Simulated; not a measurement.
PtSe2, pressure series

Start from PtSe$_{2}$ in the CdI2 type structure (space group P-3m1, No. 164; a = 3.7391 Å, c = 4.6295 Å; layered).

Cell and atoms are relaxed at each pressure.

Calculations: plane-wave PAW DFT at the PBEsol-D3(BJ) level (unnamed code 420 eV), without spin-orbit coupling.

Notes on the quantities. enthalpy: H = E + PV relative to the base's energy.

| change | volume per atom | enthalpy |
|---|---|---|
| base | 18.68 Å³ | – |
| pressure −2 GPa | [?] | -0.24 eV/atom |
| pressure −1 GPa | 18.92 Å³ | -0.12 eV/atom |
| pressure 0.3 GPa | [?] | +0.03 eV/atom |
| pressure 0.7 GPa | 18.54 Å³ | +0.08 eV/atom |
| pressure 1.5 GPa | 18.37 Å³ | +0.17 eV/atom |
| pressure 3 GPa | 18.11 Å³ | +0.34 eV/atom |
| pressure 5 GPa | 17.79 Å³ | +0.57 eV/atom |
| pressure 7.5 GPa | 17.44 Å³ | +0.84 eV/atom |
| pressure 10 GPa | [?] | +1.11 eV/atom |

**Question.** What belongs in the blanks?

**Answer.** 
- pressure −2 GPa, volume per atom: 19.20 Å³
- pressure 0.3 GPa, volume per atom: 18.62 Å³
- pressure 10 GPa, volume per atom: 17.13 Å³

Load acts through the strain it causes; cell and atoms are relaxed under it. Stability against distortions was not tested. No other phases were tried under pressure. All final runs are without spin polarisation.
